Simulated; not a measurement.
Stackings of TaSe2 on TaSe2

Shifts are of the upper layer in fractions of its own cell; each row is held in its registry by symmetry or ends near it. The vacuum step is the top level less the bottom one. Sheets (TaSe2 trigonal-prismatic (1H)).

Values marked by level come from PBE+D3(BJ) (plane waves to 420 eV, PAW); PBE (plane waves to 420 eV, PAW); r2SCAN (plane waves to 500 eV, PAW). Geometries and values that name no level are of the first. No spin–orbit coupling; the runs are not spin-polarised. A dipole correction is on.

```csv
registry and contact,space group,spacing (Å),energy over the lowest (meV/Å²),vacuum step (eV)
"antiparallel, no shift; facing atoms over hollows or bridges",P-3m1,3.00,2.6,0.00
"antiparallel, shifted by (1/3,2/3); facing Se atop Se",P-3m1,3.48,11.9,0.00
"antiparallel, shifted by (2/3,1/3); facing atoms over hollows or bridges",P-3m1,2.85,0.0,0.00
"parallel, no shift; facing Se atop Se",P-6m2,3.48,12.0,0.00
"parallel, shifted by (1/3,2/3); facing atoms over hollows or bridges",P3m1,2.93,(withheld),-0.01
```

**Question.** What belongs in the gaps?

**Answer.** 
- parallel, shifted by (1/3,2/3); facing atoms over hollows or bridges, energy over the lowest (meV/Å²): 1.3
